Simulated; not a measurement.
# Effect of uniaxial strain ε_zz = −2.00 % on InAs

The parent structure is InAs in the zinc blende structure (space group F-43m, No. 216; a = 6.1863 Å). Axes: x, y, z lie along the cube axes.

Modification: the cell is compressed by 2.00 % along z with no lateral relaxation; the atoms relax in the strained cell.

Level of theory: PBE, spin-orbit coupling left out. Γ-centred 9×9×9 mesh, Fermi–Dirac width 0.05 eV.

- Volume per atom = 29.00 Å³ (base 29.59 Å³)
- Space group = I-4m2 (No. 119) (base F-43m (No. 216))
- Shortest interatomic distance = 2.661 Å (base 2.679 Å)
- Energy relative to the base (free energy F) = +2.7 meV/atom
- Pressure (mean of the normal stresses, compression positive) = 1.0 GPa (base 0.0 GPa)
- Band gap = 0.06 eV (uncertain: the edges found look like a band crossing or inverted bands; the changed cell) (base zero)
- Stress (xx, yy, zz, yz, xz, xy; compression positive) = (0.8, 0.8, 1.5, 0.0, 0.0, 0.0) GPa (rough)

Without a gap, meshes like the base's 9×9×9 leave anisotropic stresses uncertain by several tenths of a GPa, and small strain energies with them. No phonon test of stability was made. All final runs are without spin polarisation. The zero or small gap of InAs can change with the level of theory.
